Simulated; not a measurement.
Model: Si(100) 2x1 dimer surface, one row of 4 dimers, 5 layers, bottom layer H-capped and fixed, every top atom capped by F; cell 7.7 x 15.3 Å; about 7 Å thick over its heavy atoms, 24 atoms held; the lower dihydride is canted and the layers over it are shifted sideways by a few tenths of an Å, alike in all states. The numbers are results of PBE-D3(BJ) (plane waves to 420 eV, PAW), not measurements. k mesh 2 x 1 x 1. The slab states were run without spin polarisation. Results hold for this slab, coverage and mesh. All energies are electronic energies at 0 K, without vibrations. Relaxed states are local minima reached from one prepared geometry each.

One SiCl4 a cell is brought to Si(100)-2x1:F. Relaxed result near the molecule:

```
atom    x (Å)   y (Å)   z (Å)
------  -----  ------  ------
Si(a0)  4.172   9.264  12.297
Cl(a1)  3.862   7.263  12.088
Cl(a2)  3.941   9.778  14.253
Cl(a3)  2.793  10.284  11.188
Cl(a4)  6.051   9.755  11.685
```

Problem. What is the adsorption energy against the free SiCl4 and the slab before, and how much of it is dispersion?

Solution. -0.30 eV (negative: bound); the D3 term gives -0.31 eV of it. Its closest contact to the surface is Cl(a3) to F(62) at 3.27 Å; no covalent or hydrogen bond holds it, so it is physisorbed.
